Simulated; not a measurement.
ZnS under load (space group P6_3mc), PBE with spin-orbit coupling, rigid bands. Condition of this run: biaxial stress in the c plane of -1 GPa (compression positive) (the target of the relaxation). Band gap 2.26 eV, N_c = 2.02e18 cm⁻³ and N_v = 4.22e19 cm⁻³ at 300 K, conductivity masses along y (a = (3.81, 0.00, 0.00) Å; b = (-1.90, 3.30, 0.00) Å; c = (0.00, 0.00, 6.18) Å) of 0.198 mₑ (electrons) and 1.15 mₑ (holes). Take k_BT = 0.02585 eV.

**Question.** Find the intrinsic carrier density and the intrinsic Fermi level.

**Answer.** n_i = √(N_c N_v) exp(−E_g/2k_BT) = 9.23e18 × exp(−43.71) = 9.6e-1 cm⁻³. The level lies (k_BT/2) ln(N_v/N_c) = 39 meV from mid-gap (positive towards the conduction band). Each 0.1 eV added to the gap lowers n_i by a factor of 6.9.

**Question.** A film of it is 8 nm thick, with its normal along the direction named. Estimate the confinement energies in an infinite well.

**Answer.** ħ²π²/(2m t²) = 0.376 eV·nm²/(m/mₑ × t²) gives 29.7 meV for electrons and 5.11 meV for holes, so the gap would widen to about 2.29 eV. Finite barriers and nonparabolic bands lower this, and with several valleys or bands the heaviest mass along the normal sets the lowest level, not this average.

**Question.** What thermal injection velocity √(2k_BT/πm) limits a ballistic channel along the direction named?

**Answer.** 1.21e7 cm/s for electrons and 5.02e6 cm/s for holes, a ratio of √(m_h/m_e) = 2.41, for dilute carriers.

Rigid bands with the computed gap; masses take one relaxation time for all states. Geometry: cell and atoms relaxed with PBEsol.
